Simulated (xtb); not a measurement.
xtb 6.7.1, GFN2-xTB: Mo(NH)(Cl)(NMe2)3 (C[N](C)[Mo](=[NH])([Cl])([N](C)C)[N](C)C), 31 atoms. The geometry is a generated start, not checked to be a minimum at this level.

```yaml
method: GFN2-xTB
"--acc": 1 (default)
"--etemp (K)": 300 (default)
detailed input (--input): "none: ANC optimiser, Lindh (1995) Hessian, microcycle=20, maxdispl=1.0, hlow=0.01 (default)"
basis_functions: 79
valence_electrons: 76
```

Charge 0 and multiplicity 1 are set for this test and not shown to be the ground state.

The structure is relaxed from this start with --opt LEVEL for the levels crude, sloppy, loose, lax, normal, tight, vtight, extreme, once each. Up to the end of the extreme run atoms move by at most 0.25 Å along an axis.

Question: Which level is enough to come within 5 meV of the tightest end point?

Answer: lax: 7 cycles against 44, ending 2.8 meV above.

```json
[
 {"level": "crude", "cycles": "1", "energy above the extreme run (meV)": "7.2", "gradient norm (eV/Å)": "0.19"},
 {"level": "sloppy", "cycles": "1", "energy above the extreme run (meV)": "7.2", "gradient norm (eV/Å)": "0.19"},
 {"level": "loose", "cycles": "1", "energy above the extreme run (meV)": "7.2", "gradient norm (eV/Å)": "0.19"},
 {"level": "lax", "cycles": "7", "energy above the extreme run (meV)": "2.8", "gradient norm (eV/Å)": "0.076"},
 {"level": "normal", "cycles": "20", "energy above the extreme run (meV)": "0.34", "gradient norm (eV/Å)": "0.016"},
 {"level": "tight", "cycles": "24", "energy above the extreme run (meV)": "0.18", "gradient norm (eV/Å)": "0.028"},
 {"level": "vtight", "cycles": "40", "energy above the extreme run (meV)": "under 0.01", "gradient norm (eV/Å)": "0.0030"},
 {"level": "extreme", "cycles": "44", "energy above the extreme run (meV)": "—", "gradient norm (eV/Å)": "0.0017"}
]
```
